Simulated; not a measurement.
System: MoS2 (R3m, No. 160, 3 atoms in the cell; start mp-1434; the layered 3R polytype; the commoner 2H polytype has another space group). Method: PBE0 (PAW).

Numerical settings: plane-wave cutoff 500 eV, 8×8×8 k mesh, gaussian smearing 0.02 eV, no spin polarisation, scalar-relativistic PAW data made under PBE.

Cell (relaxed with r²SCAN):

```yaml
crystal:
  lattice:
    - [1.59254, 0.91946, 6.49881]
    - [-1.59254, 0.91946, 6.49881]
    - [0.00000, -1.83891, 6.49881]
  atoms:
    - { symbol: Mo, position: [0.99978, 0.99978, 0.99978] }
    - { symbol: S, position: [0.41273, 0.41273, 0.41273] }
    - { symbol: S, position: [0.25351, 0.25351, 0.25351] }
```

Give the computed band gap.


- band gap: 2.43 eV (on the SCF k mesh)

Note: cell and atoms aren't relaxed at this level (largest force component 0.35 eV/Å, pressure -3.3 GPa); the cell has widely spaced layers and the level no dispersion term, so the layers stand further apart than in measured MoS2, which widens the gap.

Spin–orbit coupling is not included.

The computed numbers hold no vibrational or temperature effects.

A start named mp-… is a Materials Project structure.
